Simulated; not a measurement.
The parent structure is SnO in the litharge type structure (space group P4/nmm, No. 129; a = 3.770 Å, c = 4.560 Å).

Now apply this change: the layers are restacked (one layer a cell, next layer shifted by [1/2, 1/2], start I4/mmm; shifts [u, v] are in units of the layer's in-plane vectors (at 120° in hexagonal layers), while a₁, a₂ are such vectors taken at 60°) and relaxed.

Levels (PAW): PBEsol-D3(BJ) (420 eV, without spin-orbit coupling); r2SCAN (500 eV, no spin-orbit coupling); HSE06 (420 eV, scalar-relativistic without spin-orbit coupling); PBEsol+SOC (420 eV, spin-orbit coupling included).

One geometry, relaxed with PBEsol-D3(BJ), under each level:

Notes on the quantities. electron mass: principal values.

```json
[
 {"level": "PBEsol-D3(BJ)", "band gap": "1.96 eV", "electron mass": "–"},
 {"level": "r2SCAN", "band gap": "2.21 eV", "electron mass": "0.45, 2.6, 2.9 mₑ"},
 {"level": "HSE06", "band gap": "2.72 eV", "electron mass": "–"},
 {"level": "PBEsol+SOC", "band gap": "1.96 eV", "electron mass": "–"}
]
```

Higher levels are single points at the geometry relaxed with the first level. HSE06 gaps are upper bounds (no full band path). The spin-orbit shifts are approximate. Effective masses come from finite differences of ±0.01 Å⁻¹. Relaxations keep the symmetry of their start, so a distortion to a lower symmetry or another phase is not found.
